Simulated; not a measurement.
Take GaN in the zinc blende structure (space group F-43m, No. 216; a = 4.549 Å) as the base. Axes: x, y, z lie along the cube axes.

(Cell as relaxed with PBE.)

Levels (PAW): PBE (420 eV, without spin-orbit coupling); PBEsol (420 eV, no SOC).

Each level relaxes its own structure.

```json
[
 {"base": "volume per atom", "PBE": "11.76 Å³", "PBEsol": "11.38 Å³"},
 {"base": "lattice parameter a", "PBE": "4.549 Å", "PBEsol": "4.498 Å"},
 {"base": "band gap", "PBE": "1.54 eV", "PBEsol": "1.70 eV"}
]
```

The change: a free-standing slab of 4 layers (8 atoms, 2 a layer) is cut normal to [110], with 15 Å of vacuum and the in-plane cell held at bulk.

```csv
quantity,PBE,PBEsol
smallest direct gap,1.71 eV,?
excess energy per area of both faces (slab less bulk energy over the cell's area: twice a surface energy),3.35 J/m²,?
band gap,1.52 eV,?
shift of the gap caused by the change,-0.02 eV,?
gap character,"indirect, Γ–Z (60 % along) → Γ",?
```

Given the PBE results, estimate those of PBEsol.


- smallest direct gap, PBEsol: 1.79 eV
- excess energy per area of both faces (slab less bulk energy over the cell's area: twice a surface energy), PBEsol: 3.83 J/m²
- band gap, PBEsol: 1.64 eV
- shift of the gap caused by the change, PBEsol: -0.06 eV
- gap character, PBEsol: indirect, Γ–Z (60 % along) → Γ

PBE's smallest direct gap lies 0.08 eV below PBEsol's; PBE's excess energy per area of both faces lies 0.48 J/m² below PBEsol's; PBE's band gap lies 0.12 eV below PBEsol's; PBE's shift of the gap caused by the change lies 0.04 eV above PBEsol's; the two agree on the gap character. Neither level is exact; PBEsol is the comparison here, not a measurement.

The excess energy carries the mismatch between the slab's and the bulk's meshes. Stability against distortions was not tested. This is not the structure that GaN has at room temperature and ambient pressure. k-point labels follow each cell's own Brillouin zone.
